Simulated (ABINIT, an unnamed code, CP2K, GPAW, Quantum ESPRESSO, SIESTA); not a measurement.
# One structure in several programs: Ta₂N (P-3m1, 3 atoms in the cell)

Self-consistent single point.

```
CELL_PARAMETERS angstrom
      3.11286     0.00000     0.00000
     -1.55643     2.69582     0.00000
      0.00000     0.00000     4.86984
ATOMIC_POSITIONS crystal
  Ta 0.66667 0.33333 0.74529
  Ta 0.33333 0.66667 0.25471
  N  0.00000 0.00000 0.00000
```

All programs got the same cell, k-point mesh and kind of occupations (in the unnamed code's words: kpoints.mp_grid.grid = 10 10 6; scf.occupations.method = fermi_dirac; scf.occupations.width = 0.136 eV); potentials, basis and cutoffs are each program's usual ones.

```csv
code,model,pressure (GPa),largest force (eV/Å),k-points,cutoff
ABINIT,"PBE, norm-conserving pseudopotentials (PseudoDojo nc-sr-05 PBE standard)",-1.19,0.005,72,42 Ha
SIESTA,"GGA PBE, numerical atomic orbitals DZP, PseudoDojo PBE standard norm-conserving potentials (rewritten from UPF to PSML)",-1.05,0.488,338,grid 300 Ry
unnamed code,"PBE, PAW files",-1.28,0.028,72,default
Quantum ESPRESSO,"PBE, GBRV 1.5 ultrasoft (PBE) pseudopotentials",-2.73,0.001,72,40 Ry
GPAW,"PBE, GPAW PAW datasets PBE (gpaw-data 1.0.1)",–,0.020,72,950 eV
CP2K,"PBE, GPW, DZVP-MOLOPT-SR-GTH basis, GTH-PBE potentials (GTH_POTENTIALS)",-4.03,0.164,304,grid 500 Ry
```

A dash marks a value that a program does not give, or that is left out as unsure.

The spread over the programs that give each value: pressure within 2.98 GPa; largest force within 0.487 eV/Å.

The starting cell comes from a database of computed structures (which also holds hypothetical and non-ambient phases and stackings), without a prior relaxation at this level. On the unnamed code's run: Spin-orbit coupling is off. Spin polarisation is off; with an odd number of electrons in the cell that forces a metal, and a magnetic state may lie lower.

**Question.** Why do the programs differ, and what cannot be compared?

**Answer.** Differences of this kind can come from the potentials, where these differ, and from what each basis and cutoff leave unconverged. The zero of total energies and Fermi levels follows the potentials and each program's conventions, so they are not compared here. SIESTA and CP2K use small atom-centred bases, whose incompleteness enters pressures, forces and empty levels differently from a plane-wave cutoff. The unnamed code's pressure is given at a fixed set of plane waves, as the other plane-wave codes print theirs; with its correction for the finite basis it is -1.11 GPa. The pressure of GPAW is left out: its cutoff lies under the one at which its stress was checked. The programs reduce the same mesh by symmetry to different extents, which changes the work and not the result. In the pressure, Quantum ESPRESSO (by 1.45) and CP2K (by 2.75) lie more than 1 GPa from the median of the plane-wave programs. In the force vectors, SIESTA (by 0.490) and CP2K (by 0.161) lie more than 0.08 eV/Å from the median of the plane-wave programs.

Left out of this page: Elk and FLEUR (not drawn, or without a comparable value).

The unnamed code is a program for electronic structure.

Keys are those of the unnamed code.
